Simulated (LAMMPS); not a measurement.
Film growth with the substrate temperature varied; first case: 160 Ga and 160 N atoms arriving one at a time, 3 ps apart with 0.2 eV each, on 1061 Å² of the (0001) face of GaN (wurtzite) held at 400 K.

Computed with classical MD, pair style sw, file GaN.sw (LAMMPS).

| T (K) | roughness | height | below the old surface |
|---|---|---|---|
| 400 | 1.6 Å | 4.7 Å | 0 of 293 |
| 700 | 1.3 Å | 4.2 Å | 0 of 291 |
| 1000 | 1.4 Å | 3.9 Å | 0 of 279 |
| 1300 | 1.2 Å | 3.5 Å | 0 of 264 |

Caution: growth rates of MD are many orders above those of real deposition.

Caution: the face is polar, and the species on top of the substrate isn't recorded.
